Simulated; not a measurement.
Consider the formation energy of GaN (P6₂22) from the elements. Reaction: Ga (Cmce) + 1/2 N2 (gas) → GaN (P6₂22). Negative: the products are lower in energy. The value is per atom of the solid.

GaN (P6₂22), 6 atoms in the cell; this is a structure built by hand that this text hasn't matched to a measured one, k-point mesh 12×12×6 on the run's own vectors.
```
GaN
1.0
    3.13704     0.00000     0.00000
   -1.56852     2.71676     0.00000
    0.00000     0.00000     7.39611
Ga N
3 3
Direct
  0.50001   0.00000   0.66667
  0.00000   0.50001   0.33333
  0.49999   0.49999   0.00000
  0.50000   0.00000   0.16667
  0.00000   0.50000   0.83333
  0.50000   0.50000   0.50000
```

Ga (Cmce), 4 atoms in the cell, k-point mesh 16×16×14 on the run's own vectors. Conventional cell: a = 4.5119 Å, b = 7.6295 Å, c = 4.5072 Å, α = 90.00°, β = 90.00°, γ = 90.00°.

An isolated N2 molecule (singlet) in a box of 11 × 11 × 13 Å.

All numbers come from an electronic-structure code, plane waves with PAW, the program's default PAW set, cutoff 420 eV, 500 eV for r2SCAN. The structures are at rest with PBE+D3(BJ); other levels are single points on them. HSE06 runs on coarser k-point meshes, mended by the PBE difference between the two meshes. Some cells are metallic or hold partly filled levels, where a hybrid on a coarse mesh is less sure. Neutral cells; Fermi-Dirac smearing of at most 0.10 eV in the solids, energies taken to zero width. The lattices are those relaxed with PBE+D3(BJ), so at other levels the solids can be strained, which adds to the spread. A dispersion term (D3(BJ), or D4 for r2SCAN) was computed beside these levels and is taken off wherever the name lacks it. Nuclei at rest; no vibrational terms. Cells are local rest points, mostly with their start's symmetry.

Predict the value from r2SCAN+D4.

-0.34 eV/atom, for Ga (Cmce) + 1/2 N2 (gas) → GaN (P6₂22).

What do the other levels give, and how wide is the spread?


```
Method  value (eV/atom)  less r2SCAN+D4
------  ---------------  --------------
PBE               -0.07            0.27
r2SCAN            -0.26            0.08
HSE06             -0.16            0.18
```

The levels shown span 0.27 eV/atom, from r2SCAN+D4 (-0.34) to PBE (-0.07).
